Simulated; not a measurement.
# Hypothetical P-62m Y3Si5: response to strain

Base system: Y3Si5 (space group P-62m, No. 189; a = 6.502 Å, c = 4.151 Å; a hypothetical phase, not in the database extracts checked). Axes: x lies along a and z along c of the hexagonal cell.

Strains are applied to the cell and any free atomic positions relax; under biaxial strain the out-of-plane vector relaxes too.

Level of theory: PBEsol, PAW, 420 eV (no spin-orbit coupling).

Notes on the quantities. pressure: mean of the normal stresses, compression positive; energy relative to the base: free energy F.

```json
[
 {"case": "base", "pressure": "0.0 GPa", "energy relative to the base": "0 meV/atom", "largest internal atomic displacement": "–", "shortest interatomic distance": "242.6 pm"},
 {"case": "biaxial strain −0.32 %, plane normal [001], relaxed out of plane", "pressure": "0.3 GPa", "energy relative to the base": "–", "largest internal atomic displacement": "–", "shortest interatomic distance": "242.4 pm"},
 {"case": "isotropic strain −2.38 %", "pressure": "7.7 GPa", "energy relative to the base": "+30 meV/atom", "largest internal atomic displacement": "0.050 Å", "shortest interatomic distance": "240.0 pm"},
 {"case": "isotropic strain +3.17 %", "pressure": "-6.7 GPa", "energy relative to the base": "+42 meV/atom", "largest internal atomic displacement": "0.097 Å", "shortest interatomic distance": "244.3 pm"},
 {"case": "isotropic strain +3.58 %", "pressure": "-7.3 GPa", "energy relative to the base": "+53 meV/atom", "largest internal atomic displacement": "0.111 Å", "shortest interatomic distance": "244.4 pm"}
]
```

Without a gap, meshes like the base's 8×8×11 leave anisotropic stresses uncertain by several tenths of a GPa, and small strain energies with them. Whether these cells are dynamically stable was not tested. All final runs are without spin polarisation. An odd electron count without spin: Y3Si5.
